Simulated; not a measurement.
The reference is ZnS in the zinc blende structure (space group F-43m, No. 216; a = 5.3567 Å).

Modification: a hydrostatic pressure of 4.5 GPa.

Levels (PAW): PBEsol (420 eV, no spin-orbit coupling); r2SCAN (500 eV, no SOC); HSE06 (420 eV, spin-orbit coupling left out).

One geometry, relaxed with PBEsol, under each level:

Notes on the quantities. hole mass: degenerate bands, along [100].

```json
[
 {"level": "PBEsol", "band gap": "2.31 eV", "lowest conduction level above the VBM at special points": "Γ 2.31 eV; X 3.05 eV; L 3.32 eV; K 3.88 eV", "electron mass": "0.18 mₑ (at Γ)", "hole mass": "0.19, 0.62, 0.62 mₑ (at Γ)", "pressure": "4.50 GPa"},
 {"level": "r2SCAN", "band gap": "…", "lowest conduction level above the VBM at special points": "…", "electron mass": "…", "hole mass": "…", "pressure": "…"},
 {"level": "HSE06", "band gap": "3.70 eV", "lowest conduction level above the VBM at special points": "Γ 3.70 eV; X 4.20 eV; L 4.72 eV", "electron mass": "–", "hole mass": "–", "pressure": "–"}
]
```

### Question
Give the withheld r2SCAN results.

### Answer

- r2SCAN, band gap: 3.03 eV
- r2SCAN, lowest conduction level above the VBM at special points: Γ 3.03 eV; X 3.54 eV; L 3.95 eV; K 4.40 eV
- r2SCAN, electron mass: 0.20 mₑ (at Γ)
- r2SCAN, hole mass: 0.23, 0.62, 0.62 mₑ (at Γ)
- r2SCAN, pressure: 6.31 GPa

Single points use the geometry relaxed with PBEsol. Their cutoffs differ, which shifts pressures a little. Load acts through the strain it causes; cell and atoms are relaxed under it. Masses are band curvatures over ±0.01 Å⁻¹ around the edge. No phonon test of stability was made. Tetrahedral semiconductors of this kind turn to denser phases somewhere between about 1 and 50 GPa; those were not computed, so compressed cells here can lie past the real transition.
